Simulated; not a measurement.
Start from BAs in the zinc blende structure (space group F-43m, No. 216; a = 4.809 Å). Axes: x, y, z lie along the cube axes.

All numbers come from PBE, PAW, 420 eV (no spin-orbit coupling), earlier PAW set.

A first run, uniaxial strain ε_xx = +1.28 %, gives secant values C11 ≈ 260 GPa and C12 ≈ 59 GPa from its stress. A second run applies biaxial strain −2.40 %, plane normal [001], relaxed out of plane.

Question: What does linear elasticity predict for −ε⊥/ε∥ in the second run, and what does the run give?

Answer: Linear elasticity: 2 C12/C11 = 0.45. The run gives 0.47; any difference comes from nonlinear terms at these strains and numerical noise.

Stability against distortions was not tested.
